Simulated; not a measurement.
A calculation on PbI2 (R-3m, No. 166, 6 atoms in the primitive rhombohedral cell, a and c given for the hexagonal cell, which is three times as large; start mp-569595) returned lattice constant a 4.675 Å, lattice parameter c 47.049 Å, equilibrium volume per atom 49.47 Å³/atom.

Which level of theory produced these numbers?
(A) PBE-D3(BJ)
(B) LDA
(C) PBEsol
(D) PBE

D, PBE

The others give: PBEsol 4.541 Å, 42.692 Å, 42.35 Å³/atom; LDA 4.467 Å, 40.979 Å, 39.34 Å³/atom; PBE-D3(BJ) 4.555 Å, 42.101 Å, 42.03 Å³/atom.

Unless a cell is named, each level is at its own relaxed cell (LDA 39.34, PBE 49.47, PBE-D3(BJ) 42.03, PBEsol 42.35 Å³/atom).

Caveats: the relaxation could not lower the start's symmetry, so the cell can be a saddle point above a distorted one (PBEsol, LDA, PBE-D3(BJ), PBE). The program's density-functional and Hartree–Fock values are scalar-relativistic unless marked +SOC, with PAW data made under PBE.

A start named mp-… is a Materials Project structure, which need not be a measured phase.
